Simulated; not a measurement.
Input and output of a self-consistent single point for ZrSiS (P4/nmm, 6 atoms in the cell) (unnamed code).

Computed with PBEsol, PAW files made with PBE (plane waves; the unnamed code).

The change in words: lattice scaled by 0.98. Reference geometry:
```
CELL_PARAMETERS angstrom
      3.55425     0.00000     0.00000
      0.00000     3.55425     0.00000
      0.00000     0.00000     8.11759
ATOMIC_POSITIONS crystal
  Zr 0.00000 0.50000 0.73083
  Zr 0.50000 0.00000 0.26917
  Si 0.00000 0.00000 0.00000
  Si 0.50000 0.50000 0.00000
  S  0.50000 0.00000 0.62254
  S  0.00000 0.50000 0.37746
```

Reference input (self-consistent single point, DFT, PBEsol, plane waves, PAW files made with PBE): basis.ecutwfc = 420 eV; kpoints.mp_grid.grid = 6 6 3; hamiltonian.xc = pbesol; hamiltonian.pseudopotentials = {kind: paw} (the program's default PAW files); scf.occupations.method = fermi_dirac; scf.occupations.width = 0.1 eV. This run's input differs from it in these lines:

```diff
@@ -2,5 +2,5 @@
   lattice:
-    - [3.554250, 0.000000, 0.000000]
-    - [0.000000, 3.554250, 0.000000]
-    - [0.000000, 0.000000, 8.117590]
+    - [3.483165, 0.000000, 0.000000]
+    - [0.000000, 3.483165, 0.000000]
+    - [0.000000, 0.000000, 7.955238]
   atoms:
```

The program printed (abridged):

```
SCF iter   1: F=—  HF=-11282.171798 eV  |F-HF|=—  |Δ(HF+E_count)|=         —  Δρ=6.52e-2  dr2=2.88e1  ethr=3.10e-3  ⟨swp⟩=7.2  Hψ=3025  notcnv=0
all-band conjugate gradients solve this SCF's bands
preconditioner: auto → Kerker (q_TF=auto, 2.393 Å⁻¹)
SCF iter   2: F=—  HF=-11279.589984 eV  |F-HF|=—  |Δ(HF+E_count)|=    2.58e0  Δρ=3.16e-2  dr2=9.02e0  ethr=3.10e-3  ⟨swp⟩=3.5  Hψ=1176  notcnv=0
   [... lines left out ...]
SCF iter   6: F=—  HF=-11278.114684 eV  |F-HF|=—  |Δ(HF+E_count)|=   3.83e-4  Δρ=2.36e-4  dr2=1.39e-4  ethr=7.51e-6  ⟨swp⟩=2.4  Hψ=826  notcnv=0  defer=2
SCF iter   7: F=—  HF=-11278.114670 eV  |F-HF|=—  |Δ(HF+E_count)|=   1.37e-5  Δρ=6.23e-5  dr2=5.69e-6  ethr=3.16e-7  ⟨swp⟩=2.1  Hψ=814  notcnv=0  defer=2
SCF iter   8: F=—  HF=-11278.114614 eV  |F-HF|=—  |Δ(HF+E_count)|=   5.66e-5  Δρ=1.47e-5  dr2=4.06e-7  ethr=1.29e-8  ⟨swp⟩=2.3  Hψ=942  notcnv=0  defer=2
SCF iter   9: F=-11278.114614 eV  HF=-11278.114614 eV  |F-HF|=2.27e-9  |Δ(HF+E_count)|=   3.46e-8  Δρ=3.15e-6  dr2=9.36e-9  ethr=2.27e-10  ⟨swp⟩=8.7  Hψ=3046  notcnv=0
SCF 1 converged in 9 iterations: F = -11278.114614 eV  dr2 = 9.36e-9
Free energy (F): -11278.114614 eV
Internal energy: -11278.084989 eV  (E = F + TS)
E sigma→0 (E₀):  -11278.099801 eV
Entropy (-TS):   -0.029625 eV (-4.937 meV/atom)
Fermi energy:    13.382726 eV
--- Forces (eV/Å), atoms counted from 1 ---
  atom   1  Zr     0.00000000     0.00000000    -0.24898713
  atom   2  Zr     0.00000000     0.00000000     0.24898713
  atom   3  Si     0.00000000     0.00000000     0.00000000
  atom   4  Si     0.00000000     0.00000000     0.00000000
  atom   5  S      0.00000000     0.00000000    -0.14340639
  atom   6  S      0.00000000     0.00000000     0.14340639
--- Stress (GPa, compression-positive) ---
        4.995924       0.000000       0.000000
        0.000000       4.995924       0.000000
        0.000000       0.000000       4.754276
  P = ⅓ Tr σ = 4.9154 GPa (49.154 kbar)
  The stress holds the Pulay correction. Without it, at fixed plane waves, as pw.x and ABINIT print it: P = 4.8997 GPa
```

The run converged in 9 iterations. Against the reference run the free energy rises by 1.8 meV/atom, the pressure goes from -3.88 to 4.92 GPa and the largest force goes from 0.061 to 0.249 eV/Å.

The starting cell comes from a database of computed structures (which also holds hypothetical and non-ambient phases and stackings), without a prior relaxation at this level. For this run, on top of that: lattice scaled by 0.98. With a pressure of about 5 GPa the cell is away from its equilibrium volume at this level. The unnamed code's pressure includes its estimate of the finite-basis (Pulay) stress.

Keys are those of the unnamed code.
